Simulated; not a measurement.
Cell of (SrTiO3)6/(SrZrO3)1 cubic perovskite (001) superlattice on SrTiO3 (SrZrO3 held in this type, which need not be the stable form; untilted and non-polar, as the cell's symmetry holds it, where a distortion can lie lower), with its geometry taken from a PBE run:

```
CELL_PARAMETERS angstrom
      3.93647     0.00000     0.00000
      0.00000     3.93647     0.00000
      0.00000     0.00000    27.92630
ATOMIC_POSITIONS crystal
  Sr 0.00000 0.00000 0.00079
  O  0.50000 0.50000 0.99982
  Ti 0.50000 0.50000 0.06978
  O  0.50000 0.00000 0.06996
  O  0.00000 0.50000 0.06996
  Sr 0.00000 0.00000 0.14101
  O  0.50000 0.50000 0.14067
  Ti 0.50000 0.50000 0.21106
  O  0.50000 0.00000 0.21111
  O  0.00000 0.50000 0.21111
  Sr 0.00000 0.00000 0.28170
  O  0.50000 0.50000 0.28162
  Ti 0.50000 0.50000 0.35209
  O  0.50000 0.00000 0.35210
  O  0.00000 0.50000 0.35210
  Sr 0.00000 0.00000 0.42258
  O  0.50000 0.50000 0.42258
  Ti 0.50000 0.50000 0.49307
  O  0.50000 0.00000 0.49306
  O  0.00000 0.50000 0.49306
  Sr 0.00000 0.00000 0.56346
  O  0.50000 0.50000 0.56354
  Ti 0.50000 0.50000 0.63410
  O  0.50000 0.00000 0.63405
  O  0.00000 0.50000 0.63405
  Sr 0.00000 0.00000 0.70415
  O  0.50000 0.50000 0.70449
  Ti 0.50000 0.50000 0.77538
  O  0.50000 0.00000 0.77520
  O  0.00000 0.50000 0.77520
  Sr 0.00000 0.00000 0.84437
  O  0.50000 0.50000 0.84534
  Zr 0.50000 0.50000 0.92258
  O  0.50000 0.00000 0.92258
  O  0.00000 0.50000 0.92258
```

Computed with HSE06 (plane waves to 420 eV, PAW). Scalar-relativistic, without spin–orbit coupling; the runs are not spin-polarised. Its k-point mesh 4×4×1, Fermi–Dirac width 0.01 eV. HSE06 ran on meshes of its own (4×4×1); its edges and gaps are taken over the mesh and over extra points off it, mostly where PBE has its edges.

### Question
Give the plane-averaged electrostatic potential energy of an electron along the normal (the smooth PAW potential), about its mean over the cell.

### Answer
(z (Å), V (eV)): (0.000, -9.60); (0.291, -6.10); (0.582, 1.57); (0.873, 5.85); (1.309, 3.90); (1.600, -1.73); (1.891, -5.06); (2.182, -3.55); (2.473, 1.68); (2.764, 6.05); (3.054, 6.32); (3.491, -1.55); (3.782, -8.29); (4.073, -8.53); (4.363, -2.03); (4.654, 4.75); (4.945, 6.39); (5.236, 4.32); (5.673, -3.60); (5.963, -4.95); (6.254, -1.47); (6.545, 4.24); (6.836, 6.48); (7.127, 5.09); (7.563, -5.28); (7.854, -9.42); (8.145, -5.86); (8.436, 1.82); (8.727, 6.15); (9.018, 6.00); (9.309, 1.75); (9.745, -4.85); (10.036, -3.82); (10.327, 1.14); (10.618, 5.82); (10.909, 6.31); (11.200, 2.59); (11.491, -5.10); (11.927, -8.66); (12.218, -2.32); (12.509, 4.64); (12.800, 6.49); (13.090, 4.69); (13.381, -0.95); (13.672, -4.79); (14.109, -1.82); (14.399, 3.88); (14.690, 6.41); (14.981, 5.26); (15.272, -1.02); (15.563, -7.99); (15.854, -8.75); (16.290, 1.43); (16.581, 6.09); (16.872, 6.14); (17.163, 2.19); (17.454, -3.17); (17.745, -5.05); (18.036, -2.02); (18.472, 5.59); (18.763, 6.28); (19.054, 2.81); (19.345, -4.84); (19.636, -9.39); (19.927, -6.30); (20.217, 1.33); (20.654, 6.58); (20.945, 5.07); (21.236, -0.49); (21.527, -4.69); (21.817, -4.33); (22.108, 0.23); (22.545, 6.04); (22.836, 4.98); (23.126, -1.27); (23.417, -8.21); (23.708, -8.91); (23.999, -2.66); (24.290, 4.38); (24.726, 6.64); (25.017, 4.79); (25.308, -1.68); (25.599, -7.52); (25.890, -7.96); (26.181, -2.66); (26.472, 4.21); (26.908, 6.66); (27.199, 4.96); (27.490, -1.59); (27.781, -8.38)
